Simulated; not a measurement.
Consider HgI2 in the 2H-MoS2 type structure (space group P6_3/mmc, No. 194; a = 4.155 Å, c = 14.391 Å; a hypothetical phase, not in the database extracts checked).

Level of theory: r2SCAN+rVV10, PAW, 500 eV (no spin-orbit coupling), earlier PAW set.

Base values:

```
Quantity                                                Value
-----------------------------  ------------------------------
Gap character                  indirect, K–Γ (38 % along) → M
Width of the top valence band                         0.53 eV
Volume per atom                                      35.86 Å³
Band gap                                              0.66 eV
```

Now apply this change: full substitution I → F, then cell and atoms are relaxed.

Tabulated Pauling electronegativity and covalent radius: I 2.66, 1.39 Å; F 3.98, 0.57 Å.

Question: How does this affect the gap character, width of the top valence band, volume per atom and band gap?

Answer: The gap character goes from indirect, K–Γ (38 % along) → M to indirect, K → Γ; the width of the top valence band rises by 0.225 eV (0.53 eV → 0.76 eV); the volume per atom decreases by 21.45 Å³ to 14.41 Å³; the band gap increases by 0.11 eV (0.66 eV → 0.77 eV).

Spin-orbit coupling, missing from the scalar runs, can matter with Hg and I. No phonon test of stability was made. As relaxed here, HgF2 is a hypothetical phase, not in the database extracts checked. HgF2 changed shape or symmetry markedly on relaxing and may have left the parent's structure type.
